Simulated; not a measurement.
LaFeO3, response to strain

Consider LaFeO₃ in the cubic perovskite structure (space group Pm-3m, No. 221; a = 3.8087 Å; ferromagnetic). Axes: x, y, z lie along the cube axes.

Strains are applied to the cell and any free atomic positions relax; under biaxial strain the out-of-plane vector relaxes too.

Calculations: PBEsol (PAW; 420 eV plane waves; no spin-orbit coupling).

Notes on the quantities. pressure: mean of the normal stresses, compression positive.

```json
[
 {"case": "base", "space group": "Pm-3m (No. 221)", "largest site moment": "2.36 μB", "shortest interatomic distance": "3.599 bohr", "pressure": "0.0 GPa"},
 {"case": "biaxial strain +3.38 %, plane normal [110], relaxed out of plane", "space group": "Cmmm (No. 65)", "largest site moment": "2.46 μB", "shortest interatomic distance": "3.613 bohr", "pressure": "-6.6 GPa"},
 {"case": "isotropic strain −0.92 %", "space group": "Pm-3m (No. 221)", "largest site moment": "2.16 μB", "shortest interatomic distance": "3.566 bohr", "pressure": "4.8 GPa"},
 {"case": "uniaxial strain ε_xx = −2.15 %", "space group": "P4/mmm (No. 123)", "largest site moment": "2.19 μB", "shortest interatomic distance": "3.521 bohr", "pressure": "3.8 GPa"},
 {"case": "tensor shear ε_xz = −2.66 %", "space group": "Cmmm (No. 65)", "largest site moment": "2.35 μB", "shortest interatomic distance": "3.599 bohr", "pressure": "[?]"}
]
```

### Question
What belongs in the blanks?

### Answer

- tensor shear ε_xz = −2.66 %, pressure: 0.3 GPa

Without a gap, meshes like the base's 12×12×12 leave anisotropic stresses uncertain by several tenths of a GPa, and small strain energies with them. Stability against distortions was not tested. No Hubbard U is applied and the magnetic state is the run's own (LaFeO3 ferromagnetic); other magnetic orders, which need larger cells, were not tried and can change the gap. Many cubic perovskites are stable only at high temperature; tilts and polar distortions were not tested. In its common phase, real LaFeO3 is an antiferromagnetic insulator at low temperature, with high-spin Fe³⁺. The iron moments here are far below high spin, so the lattice constant and the response to strain belong to this reduced-spin metallic state, not to the real material.
